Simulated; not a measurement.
```xyz
42
Lattice="3.3957 0.0000 0.0000 -1.6978 2.9407 0.0000 0.0000 0.0000 58.4454" Properties=species:S:1:pos:R:3 pbc="T T T"
B      0.0000     0.0000     0.0027
As     0.0000     0.0000     2.1012
B      0.0000     3.9210     2.8008
As     0.0000     3.9210     4.8801
B      0.0000     1.9605     5.5748
As     0.0000     1.9605     7.6569
B      0.0000     0.0000     8.3518
As     0.0000     0.0000    10.4341
B      0.0000     3.9210    11.1291
As     0.0000     3.9210    13.2111
B      0.0000     1.9605    13.9061
As     0.0000     1.9605    15.9867
B      0.0000     0.0000    16.6832
As     0.0000     0.0000    18.7836
B      0.0000     1.9605    19.4844
As     0.0000     1.9605    21.5830
B      0.0000     0.0000    22.2826
As     0.0000     0.0000    24.3619
B      0.0000     3.9210    25.0566
As     0.0000     3.9210    27.1386
B      0.0000     1.9605    27.8336
As     0.0000     1.9605    29.9159
B      0.0000     0.0000    30.6108
As     0.0000     0.0000    32.6929
B      0.0000     3.9210    33.3879
As     0.0000     3.9210    35.4685
B      0.0000     1.9605    36.1650
As     0.0000     1.9605    38.2654
B      0.0000     3.9210    38.9662
As     0.0000     3.9210    41.0647
B      0.0000     1.9605    41.7644
As     0.0000     1.9605    43.8437
B      0.0000     0.0000    44.5383
As     0.0000     0.0000    46.6204
B      0.0000     3.9210    47.3154
As     0.0000     3.9210    49.3977
B      0.0000     1.9605    50.0926
As     0.0000     1.9605    52.1747
B      0.0000     0.0000    52.8697
As     0.0000     0.0000    54.9502
B      0.0000     3.9210    55.6468
As     0.0000     3.9210    57.7472
```

Method: PBE (plane waves to 420 eV, PAW). Scalar-relativistic, without spin–orbit coupling; PBE gaps are too small against experiment. Its k-point mesh 9×9×1, Fermi–Dirac width 0.01 eV.

Problem. Which polytype is this, and how does it compare with the cubic form?

Solution. BAs 21R (hccccch), stacking ACBACBABACBACBCBACBAC, hexagonality 29 %, space group R3m (a stacking that need not occur in nature); +1.9 meV/atom against 3C, layer spacing over a = 0.8196 (ideal 0.8165).
